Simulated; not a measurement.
Junctions of GaP and InP (001), zinc blende type, 6/6 superlattices on the lattice of GaP with an added in-plane strain; offsets are InP less GaP, HSE06 edges on the PBE line-up. Strains without a usable line-up are left out.

Values marked by level come from PBE (plane waves to 420 eV, PAW); HSE06 (plane waves to 420 eV, PAW). Geometries and values that name no level are of the first. Scalar-relativistic, without spin–orbit coupling; PBE gaps are too small against experiment. HSE06 ran on meshes of its own (5×5×4, 5×5×3); its edges and gaps are taken over the mesh and over extra points off it, mostly where PBE has its edges.

```csv
lattice,added strain (%),conduction offset (eV)
GaP,-3,-0.42
GaP,-2,-0.49
GaP,-1,-0.57
GaP,0,-0.67
GaP,1,-0.64
GaP,2,-0.57
```

Problem. Does y = a + b x describe these rows, with x the second column and y the third?

Solution. Poorly. Fitted to all rows but the one at x = -1, it gives a = -0.573 and b = -0.0381 and misses them by 0.060 (root mean square), 24 % of their range.
